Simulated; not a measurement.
Base system: KBr in the rock salt structure (space group Fm-3m, No. 225; a = 6.549 Å). Axes: x, y, z lie along the cube axes.

Calculations: unnamed code, PBEsol, PAW, cutoff 420 eV, no SOC.

Base values:

| Property | Result |
|---|---|
| Valence-band top at Γ | 0.00, 0.00, 0.00 eV |
| Valley order | Γ 4.34 eV; X along ⟨100⟩ 5.72 eV |

It is then changed as follows: tensor shear ε_xy = +2.00 % (engineering shear γ = 0.0400); the atoms relax in the strained cell.

Problem. What happens to the valence-band top at Γ?

Solution. The valence-band top at Γ (three highest levels, from the VBM) becomes 0.00, -0.05, -0.09 eV (base: 0.00, 0.00, 0.00 eV).

Problem. What happens to the stress?

Solution. The stress (xx, yy, zz, yz, xz, xy; compression positive) comes out as (0.01, 0.01, 0.00, 0.00, 0.00, -0.20) GPa.

Problem. What does the calculation give for the valley order after the change?

Solution. The valley order (the lowest conduction-band minima on the path, energy above the VBM, named in the base's zone) becomes Γ 4.29 eV; X along [001] 5.67 eV; X along [100] 5.67 eV (base: Γ 4.34 eV; X along ⟨100⟩ 5.72 eV).

Problem. What happens to the energy relative to the base?

Solution. The energy goes up by 0.9 meV/atom.

The levels and masses belong to the bands next to the band gap. No phonon test of stability was made.
